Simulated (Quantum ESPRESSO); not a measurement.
Output of a Quantum ESPRESSO run (abridged):

```
     Message from routine setup:
     using ibrav=0 with symmetry is DISCOURAGED, use correct ibrav instead
     G-vector sticks info
     --------------------
     sticks:   dense  smooth     PW     G-vecs:    dense   smooth      PW
     Sum        2029    1015    301                60039    21187    3479

     bravais-lattice index     =            0
     lattice parameter (alat)  =       9.5793  a.u.
     unit-cell volume          =     621.5582 (a.u.)^3
     number of atoms/cell      =            3
     number of atomic types    =            2
     number of electrons       =        35.00
     number of Kohn-Sham states=           22
     kinetic-energy cutoff     =      40.0000  Ry
     charge density cutoff     =     320.0000  Ry
     scf convergence threshold =      1.0E-10
     mixing beta               =       0.7000
     number of iterations used =            8  plain     mixing
     Exchange-correlation= SLA  PZ   NOGX NOGC
                           (   1   1   0   0   0   0   0)

     crystal axes: (cart. coord. in units of alat)
               a(1) = (   0.000000   0.707107   0.707107 )
               a(2) = (   0.707107   0.000000   0.707107 )
               a(3) = (   0.707107   0.707107   0.000000 )

     reciprocal axes: (cart. coord. in units 2 pi/alat)
               b(1) = ( -0.707107  0.707107  0.707107 )
               b(2) = (  0.707107 -0.707107  0.707107 )
               b(3) = (  0.707107  0.707107 -0.707107 )

     ./sr_lda_v1.uspp.F.UPF
     Pseudo is Ultrasoft + core correction, Zval = 10.0
     Using radial grid of  883 points,  6 beta functions with:
     Q(r) pseudized with  6 coefficients,  rinner =    1.400   1.400   1.400
                                                       1.400   1.400

     ./ir_lda_v1.2.uspp.F.UPF
     Pseudo is Ultrasoft + core correction, Zval = 15.0
     Using radial grid of  983 points,  7 beta functions with:
     Q(r) pseudized with  8 coefficients,  rinner =    1.400   1.400   1.400
                                                       1.400   1.400

     atomic species   valence    mass     pseudopotential
     Sr               10.00    87.62000     Sr( 1.00)
     Ir               15.00   192.21700     Ir( 1.00)

     48 Sym. Ops., with inversion, found

   Cartesian axes

     site n.     atom                  positions (alat units)
         1        Sr     tau(   1) = (   1.0606602   1.0606602   1.0606602  )
         2        Sr     tau(   2) = (   0.3535534   0.3535534   0.3535534  )
         3        Ir     tau(   3) = (   0.0000000   0.0000000   0.0000000  )

     number of k points=    16  Gaussian smearing, width (Ry)=  0.0100
                       cart. coord. in units 2pi/alat
        k(    1) = (   0.0000000   0.0000000   0.0000000), wk =   0.0092593
        k(    2) = (   0.1178511   0.1178511  -0.1178511), wk =   0.0740741
        k(    3) = (   0.2357023   0.2357023  -0.2357023), wk =   0.0740741
   [... 13 lines left out ...]

     Dense  grid:    60039 G-vectors     FFT dimensions: (  60,  60,  60)

     Smooth grid:    21187 G-vectors     FFT dimensions: (  40,  40,  40)

     Initial potential from superposition of free atoms

     starting charge      34.4459, renormalised to      35.0000

     negative rho (up, down):  4.880E-01 0.000E+00

     Self-consistent Calculation

     iteration #  1     ecut=    40.00 Ry     beta= 0.70
     Davidson diagonalization with overlap
     ethr =  1.00E-02,  avg # of iterations =  2.0

     negative rho (up, down):  4.390E-01 0.000E+00

     total energy              =    -322.14328895 Ry
     estimated scf accuracy    <       0.42876242 Ry

     iteration #  2     ecut=    40.00 Ry     beta= 0.70
     Davidson diagonalization with overlap
     ethr =  1.23E-03,  avg # of iterations =  3.5

     negative rho (up, down):  4.535E-01 0.000E+00

     total energy              =    -322.08410483 Ry
     estimated scf accuracy    <       1.36814610 Ry

     iteration #  3     ecut=    40.00 Ry     beta= 0.70
     Davidson diagonalization with overlap
     ethr =  1.23E-03,  avg # of iterations =  3.4

     negative rho (up, down):  4.499E-01 0.000E+00

     total energy              =    -322.31368428 Ry
     estimated scf accuracy    <       0.03876118 Ry

   [... 5 blocks of this kind left out ...]

     iteration #  9     ecut=    40.00 Ry     beta= 0.70
     Davidson diagonalization with overlap
     ethr =  8.58E-11,  avg # of iterations =  4.9

     negative rho (up, down):  4.502E-01 0.000E+00

     total energy              =    -322.32101887 Ry
     estimated scf accuracy    <          2.7E-09 Ry

     iteration # 10     ecut=    40.00 Ry     beta= 0.70
     Davidson diagonalization with overlap
     ethr =  7.78E-12,  avg # of iterations =  2.3

     negative rho (up, down):  4.502E-01 0.000E+00

     End of self-consistent calculation

          k = 0.0000 0.0000 0.0000 (  2685 PWs)   bands (ev):

   -38.1414 -38.1414 -38.1414 -25.7228 -25.5833  -8.0028  -8.0028  -8.0028
    -7.5522  -7.5522  -7.5522   4.6732   7.4645   7.4645   8.1299   8.1299
     8.1299   9.8047   9.8047   9.8047  12.3871  12.3871

          k = 0.1179 0.1179-0.1179 (  2671 PWs)   bands (ev):

   -38.1414 -38.1414 -38.1414 -25.7127 -25.5925  -7.9767  -7.9752  -7.9752
    -7.6023  -7.5855  -7.5855   5.0012   7.5365   7.5365   7.9817   8.0793
     8.0793   9.4882  10.0619  10.0619  12.4189  12.4189

   [... 14 blocks of this kind left out ...]

     the Fermi energy is     9.1302 ev

!    total energy              =    -322.32101887 Ry
     estimated scf accuracy    <          8.7E-11 Ry
     smearing contrib. (-TS)   =      -0.00227377 Ry
     internal energy E=F+TS    =    -322.31874510 Ry

     The total energy is F=E-TS. E is the sum of the following terms:
     one-electron contribution =    -106.44578092 Ry
     hartree contribution      =      66.27194897 Ry
     xc contribution           =     -86.70316913 Ry
     ewald contribution        =    -195.44174403 Ry

     convergence has been achieved in  10 iterations

     negative rho (up, down):  4.502E-01 0.000E+00

     Forces acting on atoms (cartesian axes, Ry/au):

     atom    1 type  1   force =     0.00000000    0.00000000    0.00000000
   [... zero for the other atoms too ...]

     Total force =     0.000000     Total SCF correction =     0.000000

     negative rho (up, down):  4.502E-01 0.000E+00
          total   stress  (Ry/bohr**3)                   (kbar)     P=      -26.91
  -0.00018294   0.00000000   0.00000000          -26.91        0.00        0.00
   0.00000000  -0.00018294   0.00000000            0.00      -26.91        0.00
   0.00000000   0.00000000  -0.00018294            0.00        0.00      -26.91

   JOB DONE.
```

### Question
What input produced this log?

### Answer
Other spellings and defaults could give the same log, and not every line can be read from it. The input that was run (DFT, LDA (PZ), plane waves, GBRV 1.5 ultrasoft (LDA) pseudopotentials):

```fortran
&control
  calculation = 'scf'
  prefix = 'sr2ir'
  outdir = './tmp/'
  pseudo_dir = './'
  tprnfor = .true.
  tstress = .true.
/
&system
  ibrav = 0
  nat = 3
  ntyp = 2
  ecutwfc = 40
  ecutrho = 320
  occupations = 'smearing'
  smearing = 'gauss'
  degauss = 0.0099958
/
&electrons
  conv_thr = 1.0d-10
  mixing_beta = 0.7
/
ATOMIC_SPECIES
Sr    87.6200  sr_lda_v1.uspp.F.UPF
Ir   192.2170  ir_lda_v1.2.uspp.F.UPF
ATOMIC_POSITIONS crystal
Sr    0.75000000    0.75000000    0.75000000
Sr    0.25000000    0.25000000    0.25000000
Ir    0.00000000    0.00000000    0.00000000
K_POINTS automatic
6 6 6  0 0 0
CELL_PARAMETERS angstrom
   0.00000000     3.58441600     3.58441600
   3.58441600     0.00000000     3.58441600
   3.58441600     3.58441600     0.00000000
```

The starting cell comes from a database of computed structures (which also holds hypothetical and non-ambient phases and stackings), without a prior relaxation at this level. Its lattice was rescaled by a random factor within 2.5 % of one. Spin polarisation is off.
